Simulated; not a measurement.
For antifluorite Na₂O, LDA (plane waves, PAW) gives:

| Property | Value |
|---|---|
| equilibrium lattice constant a | 5.405 Å |
| bulk modulus | 57.1 GPa |
| cohesive energy | 3.51 eV/atom |
| band gap at the measured cell | 1.89 eV |

### Question
What does HSE06 (plane waves, PAW) give for the same quantities?

### Answer

- lattice constant a: 5.508 Å (increases by 1.9 %)
- bulk modulus: 51.7 GPa (decreases by 9.5 %)
- cohesive energy: 2.81 eV/atom (falls by 0.70 eV/atom)
- band gap at the measured cell: 3.37 eV (grows by 1.48 eV)

For comparison: lattice constant a 5.55 Å (measured, room temperature, no zero-point or thermal correction; as tabulated in Shukla et al. (1998), arXiv:cond-mat/9803380); cohesive energy 3.05 ± 0.03 eV/atom (worked out here from tabulated enthalpies at 298 K, copied from a table, unchecked, brought to a static lattice with a Debye model, atoms in their spin–orbit ground levels; inputs from the CRC Handbook).

Changes are worked out from the printed values.

Unless a cell is named, each level is at its own relaxed cell (LDA 13.16, HSE06 13.93 Å³/atom).

Density-functional gaps are differences of (generalised) Kohn–Sham levels.

The program's density-functional and Hartree–Fock values are scalar-relativistic unless marked +SOC, with PAW data made under PBE.
